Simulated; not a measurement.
Input:

```yaml
crystal:
  lattice:
    - [0.00000, 2.44784, 2.47231]
    - [2.44784, 0.00000, 2.47231]
    - [2.44784, 2.44784, 0.00000]
  atoms:
    - { symbol: Y, position: [0.00000, 0.00000, 0.00000] }
    - { symbol: N, position: [0.50000, 0.50000, 0.50000] }
```

No spin polarisation.

Computed with r2SCAN (PAW, without spin-orbit coupling). Γ-centred 12×12×12 mesh, Fermi–Dirac width 0.05 eV.

Task: Predict the band gap and gap character.

Result: 
```json
{
  "band_gap": "0.58 eV",
  "gap_character": "indirect, Γ → X"
}
```

The cells carry an imposed strain or load. Whether these cells are dynamically stable was not tested. The cell was made from YN in the rock salt structure (space group Fm-3m, No. 225) by this change: uniaxial strain ε_zz = +1.00 %.
